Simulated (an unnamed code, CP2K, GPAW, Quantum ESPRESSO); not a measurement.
Code comparison for CoP (P1, 8 atoms in the cell)

Self-consistent single point.

```
CELL_PARAMETERS angstrom
      5.02575     0.00000     0.00000
      0.00000     3.24874     0.00000
      0.00000     0.00000     5.50263
ATOMIC_POSITIONS crystal
  Co 0.49839 0.24659 0.70201
  Co 0.50389 0.75400 0.29939
  Co 0.00013 0.75534 0.19799
  Co 0.99726 0.25939 0.80859
  P  0.69092 0.24333 0.08332
  P  0.30747 0.74795 0.91660
  P  0.81203 0.74301 0.57574
  P  0.18990 0.25039 0.41635
```

All programs got the same cell, k-point mesh and kind of occupations (in the unnamed code's words: kpoints.mp_grid.grid = 4 5 3; scf.occupations.method = fermi_dirac; scf.occupations.width = 0.1 eV); potentials, basis and cutoffs are each program's usual ones.

```json
[
 {"code": "unnamed code", "model": "LDA (PW92), PAW files made with PBE", "pressure (GPa)": "-7.67", "largest force (eV/Å)": "0.675", "cutoff": "default"},
 {"code": "Quantum ESPRESSO", "model": "LDA (PZ), PSlibrary ultrasoft (LDA) pseudopotentials", "pressure (GPa)": "-7.06", "largest force (eV/Å)": "0.692", "cutoff": "55 Ry"},
 {"code": "GPAW", "model": "LDA (Perdew-Wang 92), GPAW PAW datasets LDA (gpaw-data 1.0.1)", "pressure (GPa)": "-6.09", "largest force (eV/Å)": "0.705", "cutoff": "800 eV"},
 {"code": "CP2K", "model": "LDA (Pade form), GPW, DZVP-MOLOPT-SR-GTH basis, GTH-PADE potentials (GTH_POTENTIALS)", "pressure (GPa)": "-6.47", "largest force (eV/Å)": "0.693", "cutoff": "grid 600 Ry"}
]
```

Size of the force on each atom (eV/Å):

```csv
code,Co1,Co2,Co3,Co4,P5,P6,P7,P8
unnamed code,0.425,0.464,0.204,0.580,0.360,0.141,0.675,0.384
Quantum ESPRESSO,0.447,0.496,0.206,0.593,0.370,0.139,0.692,0.387
GPAW,0.447,0.503,0.202,0.602,0.368,0.128,0.705,0.380
CP2K,0.410,0.471,0.207,0.612,0.373,0.172,0.693,0.417
```

The spread over the programs that give each value: pressure within 1.58 GPa; largest force within 0.030 eV/Å.

The starting cell comes from a database of computed structures (which also holds hypothetical and non-ambient phases and stackings), without a prior relaxation at this level. Its atoms were displaced at random from the sites of space group no. 62. On the unnamed code's run: Spin polarisation is off, so a magnetic state, if there is one, cannot be reached. In the base run, with a pressure of about -8 GPa the cell is away from its equilibrium volume at this level. Without a gap this mesh is coarse (it stands for a supercell whose shortest vector is 16 Å).

Why do the programs differ, and what cannot be compared?

Differences of this kind can come from the potentials, where these differ, and from what each basis and cutoff leave unconverged. The valence holds different numbers of electrons (unnamed code 88, Quantum ESPRESSO 56, GPAW 56, CP2K 88). The zero of total energies and Fermi levels follows the potentials and each program's conventions, so they are not compared here. CP2K uses small atom-centred bases, whose incompleteness enters pressures, forces and empty levels differently from a plane-wave cutoff. The unnamed code's pressure is given at a fixed set of plane waves, as the other plane-wave codes print theirs; with its correction for the finite basis it is -7.58 GPa. The same LDA comes in different parametrisations, which differ slightly.

Left out of this page: ABINIT and FLEUR (stopped by limits of time or memory).

Keys are those of the unnamed code.
